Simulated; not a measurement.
TlBr (Pm-3m), r2SCAN+D4 with spin-orbit coupling, rigid bands: Condition of this run: hydrostatic pressure 2 GPa (the target of the relaxation). band gap 1.24 eV, N_c = 3.83e18 cm⁻³ and N_v = 1.59e19 cm⁻³ at 300 K, conductivity masses of 0.296 mₑ (electrons) and 0.368 mₑ (holes). Take k_BT = 0.02585 eV.

What thermal injection velocity √(2k_BT/πm) limits a ballistic channel?

9.89e6 cm/s for electrons and 8.87e6 cm/s for holes, a ratio of √(m_h/m_e) = 1.12, for dilute carriers.

What built-in voltage has an abrupt junction with N_A = 1e16 and N_D = 1e18 cm⁻³, all dopants ionised?

V_bi = E_g/e − (k_BT/e) ln(N_c N_v/(N_A N_D)) = 1.24 − 0.02585 × 8.71 = 1.01 V. It follows the computed gap one for one.

A film of it is 3 nm thick. Estimate the confinement energies in an infinite well.

ħ²π²/(2m t²) = 0.376 eV·nm²/(m/mₑ × t²) gives 141 meV for electrons and 114 meV for holes, so the gap would widen to about 1.49 eV. Finite barriers and nonparabolic bands lower this, and with several valleys or bands the heaviest mass along the normal sets the lowest level, not this average.

Rigid, parabolic bands with the computed gap; masses take one relaxation time for all states. Geometry: cell and atoms relaxed with r2SCAN+D4.
